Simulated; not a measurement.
Start from TiB$_{2}$ (space group P6/mmm, No. 191; a = 3.025 Å, c = 3.224 Å).

The other end (x = 1) is HfB₂ (space group P6/mmm, No. 191): 9.88 Å³/atom, gap zero.

Calculations: r2SCAN (PAW, scalar-relativistic without spin-orbit coupling), earlier PAW set.

Base values:

- Shortest interatomic distance = 1.746 Å

It is then changed as follows: a fraction x = 0.333 of the Ti sites is given to Hf, ordered in a cell of 9 atoms (starting symmetry P6/mmm) and fully relaxed.

Starting cell:

```yaml
crystal:
  lattice:
    - [0.00000, 0.00000, -3.28033]
    - [-4.61683, -2.66553, 0.00000]
    - [0.00000, 5.33106, 0.00000]
  atoms:
    - { symbol: Ti, position: [0.00000, 0.00000, 0.00000] }
    - { symbol: Ti, position: [0.00000, 0.33333, 0.66667] }
    - { symbol: Hf, position: [0.00000, 0.66667, 0.33333] }
    - { symbol: B, position: [0.50000, 0.00000, 0.33333] }
    - { symbol: B, position: [0.50000, 0.33333, 0.00000] }
    - { symbol: B, position: [0.50000, 0.66667, 0.66667] }
    - { symbol: B, position: [0.50000, 0.66667, 0.00000] }
    - { symbol: B, position: [0.50000, 0.00000, 0.66667] }
    - { symbol: B, position: [0.50000, 0.33333, 0.33333] }
```

Question: How does this affect the mixing energy, shortest interatomic distance and deviation of the volume from the linear?

Answer: The mixing energy amounts to +0.02 eV/atom (to 0.01 eV only: unlike meshes or grids); the shortest interatomic distance shrinks by 0.017 Å to 1.729 Å; the deviation of the volume from the linear (Vegard-type) interpolation is +0.5 %.

These are small ordered cells, not random alloys; other orderings at the same x differ. Whether these cells are dynamically stable was not tested. All final runs are without spin polarisation.
